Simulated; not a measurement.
This concerns the energy of one form of C over another. The value is E(A) − E(B), in meV per atom.

A: C (stacked layers of γ-graphyne, six-rings joined by C≡C links, P6₃/mmc), 24 atoms in the cell; this is a structure built by hand that this text hasn't matched to a measured one, k-point mesh 5×6×6 on the run's own vectors.
```
C
1.0
    0.00000     0.00000     6.71616
    6.87374     0.00000     0.00000
   -3.43687     5.95283     0.00000
C
24
Direct
  0.75000   0.54013   0.66662
  0.75000   0.74455   0.66659
  0.75000   0.54013   0.87351
  0.75000   0.74455   0.07795
  0.75000   0.33338   0.87351
  0.75000   0.33341   0.07795
  0.75000   0.12649   0.66662
  0.75000   0.92205   0.66659
  0.75000   0.12649   0.45987
  0.75000   0.92205   0.25545
  0.75000   0.33338   0.45987
  0.75000   0.33341   0.25545
  0.25000   0.87351   0.33338
  0.25000   0.07795   0.33341
  0.25000   0.87351   0.54013
  0.25000   0.07795   0.74455
  0.25000   0.66662   0.54013
  0.25000   0.66659   0.74455
  0.25000   0.45987   0.33338
  0.25000   0.25545   0.33341
  0.25000   0.45987   0.12649
  0.25000   0.25545   0.92205
  0.25000   0.66662   0.12649
  0.25000   0.66659   0.92205
```

B: C (graphite, P6₃/mmc), 4 atoms in the cell, k-point mesh 18×18×6 on the run's own vectors.
```
C
1.0
    2.46501     0.00000     0.00000
   -1.23251     2.13476     0.00000
    0.00000     0.00000     6.74110
C
4
Direct
  0.00000   0.00000   0.25000
  0.00000   0.00000   0.75000
  0.33333   0.66667   0.25000
  0.66667   0.33333   0.75000
```

Plane-wave PAW calculations with the program, its PAW set soft_1, cutoff 420 eV, 500 eV for r2SCAN. The structures are at rest with PBE+D3(BJ); other levels are single points on them. Neutral cells; Fermi-Dirac smearing of at most 0.05 eV in the solids, energies taken to zero width. The lattices are those relaxed with PBE+D3(BJ), so at other levels the solids can be strained, which adds to the spread. Larger cells are relaxed from a start prepared with the learned potential CHGNet, on a coarser mesh till forces fall under 0.03 eV/Å, which some starts already meet. A dispersion term (D3(BJ), or D4 for r2SCAN) was computed beside these levels and is taken off wherever the name lacks it. Space groups of crystals are read within 0.01 Å. No zero-point or thermal terms. Cells are local rest points, mostly with their start's symmetry. No phonons were computed, so the higher form may be unstable once its symmetry is let go.

### Question
Predict the value from PBE.

### Answer
636 meV/atom for A less B, so C (graphite, P6₃/mmc) (B) lies lower.

### Question
What do the other levels give, and how wide is the spread?

### Answer
```tsv
Level	value (meV/atom)	less PBE
PBE+D3(BJ)	659	23
r2SCAN	667	31
r2SCAN+D4	681	45
```

The levels shown span 45 meV/atom, from PBE (636) to r2SCAN+D4 (681).
